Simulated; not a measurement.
Start of a relaxation of (Si)7/(GaP)7 zinc blende (110) superlattice on Si:

```
CELL_PARAMETERS angstrom
      3.86904     0.00000     0.00000
      0.00000     5.46735     0.00000
      0.00000     0.00000    27.25164
ATOMIC_POSITIONS crystal
  Si 0.00000 0.00000 0.00000
  Si 0.50000 0.25000 0.00000
  Si 0.50000 0.50000 0.07099
  Si 0.00000 0.75000 0.07099
  Si 0.00000 0.00000 0.14197
  Si 0.50000 0.25000 0.14197
  Si 0.50000 0.50000 0.21296
  Si 0.00000 0.75000 0.21296
  Si 0.00000 0.00000 0.28395
  Si 0.50000 0.25000 0.28395
  Si 0.50000 0.50000 0.35494
  Si 0.00000 0.75000 0.35494
  Si 0.00000 0.00000 0.42592
  Si 0.50000 0.25000 0.42592
  Ga 0.50000 0.50000 0.49735
  P  0.00000 0.75000 0.49735
  Ga 0.00000 0.00000 0.56922
  P  0.50000 0.25000 0.56922
  Ga 0.50000 0.50000 0.64109
  P  0.00000 0.75000 0.64109
  Ga 0.00000 0.00000 0.71296
  P  0.50000 0.25000 0.71296
  Ga 0.50000 0.50000 0.78483
  P  0.00000 0.75000 0.78483
  Ga 0.00000 0.00000 0.85670
  P  0.50000 0.25000 0.85670
  Ga 0.50000 0.50000 0.92857
  P  0.00000 0.75000 0.92857
```

Level of theory: PBE (plane waves to 420 eV, PAW). Scalar-relativistic, without spin–orbit coupling. Its k-point mesh 6×5×1, Fermi–Dirac width 0.01 eV.

Held fixed: cell quantities a, b, angles; free forces relaxed under 0.02 eV/Å.

Task: What does it relax into, and how much energy is released?

Result: The energy falls by 0.150 eV, and the end has space group Pmm2, which the start had and the run cannot lower.

```
CELL_PARAMETERS angstrom
      3.86904     0.00000     0.00000
      0.00000     5.46735     0.00000
      0.00000     0.00000    27.21762
ATOMIC_POSITIONS crystal
  Si 0.00000 0.98787 0.99996
  Si 0.50000 0.23595 0.99999
  Si 0.50000 0.47899 0.07141
  Si 0.00000 0.72859 0.07025
  Si 0.00000 0.98033 0.14159
  Si 0.50000 0.23018 0.14220
  Si 0.50000 0.47979 0.21296
  Si 0.00000 0.72972 0.21296
  Si 0.00000 0.98033 0.28433
  Si 0.50000 0.23018 0.28372
  Si 0.50000 0.47899 0.35452
  Si 0.00000 0.72859 0.35567
  Si 0.00000 0.98787 0.42597
  Si 0.50000 0.23595 0.42593
  Ga 0.50000 0.50686 0.49614
  P  0.00000 0.76484 0.49737
  Ga 0.00000 0.02178 0.56903
  P  0.50000 0.27264 0.56978
  Ga 0.50000 0.51999 0.64139
  P  0.00000 0.77144 0.64089
  Ga 0.00000 0.02018 0.71296
  P  0.50000 0.27140 0.71296
  Ga 0.50000 0.51999 0.78454
  P  0.00000 0.77144 0.78503
  Ga 0.00000 0.02178 0.85690
  P  0.50000 0.27264 0.85614
  Ga 0.50000 0.50686 0.92978
  P  0.00000 0.76484 0.92855
```
